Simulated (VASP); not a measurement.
BAs: band gap against strain

BAs (zinc blende, F-43m, 13.631 Å³/atom and stress up to 0.01 GPa in the relaxed cell, cube axes along x, y and z) under an engineering shear γ in the xy plane. PBEsol in VASP (plane waves, PAW), 600 eV, 12×12×12 Γ-centred mesh, Gaussian smearing 0.05 eV; ions are relaxed, or left where forces stay under 0.02 eV/Å, within the symmetry of each cell. Gaps are the smallest on the run's k-mesh, which can miss an edge that lies off it, without spin-orbit coupling; in all rows the valence edge lies at Γ and the conduction edge at about 1.1 Å⁻¹ from Γ.

Here s stands for strain and Eg for gap.

```csv
strain (%),gap (eV)
0.00,1.08
0.50,1.06
1.00,1.03
1.50,0.99
3.00,?
```

Taking a straight line for Eg over the 4 complete rows: Means: s 0.75000, Eg 1.040. About the means, the sum of products is -0.075000 and the sum of squares of s is 1.2500; the slope is their ratio. Least squares gives Eg = 1.085 - 0.0600·s. Residuals (row less fit): -0.005, 0.005, 0.005, -0.005; standard error 0.007 (degrees of freedom: 2). Over these rows the gap moves by -6.0 ± 0.6 eV per unit strain.

Q: Predict the withheld Eg at s = 3.00 from the fit, and compare with the calculation.

A: Eg = 1.085 - 0.0600 × 3.0 = 0.905 eV. The calculation gives 0.86 eV, 0.045 eV below the prediction (20.5 % of the range of Eg in the table). The row lies outside the fitted rows, so this is an extrapolation. From the scatter of the fitted rows alone, a prediction at this place has a standard error of 0.016 eV, so the miss is 2.8 times that.

A polynomial of degree 2 through the 6 other runs of the series gives 0.86 there, so most of the miss is curvature that the fit leaves out. Spin-orbit coupling is left out, which can shift this property for BAs. Rows are the converged runs of the series near zero and its far end, less any whose ions stayed unrelaxed beside relaxed ones; series whose fitted rows scatter by over a few per cent of the range, as at a crossing or softening among them, aren't shown in this form. Most that stay on the fit to the last digits aren't either.
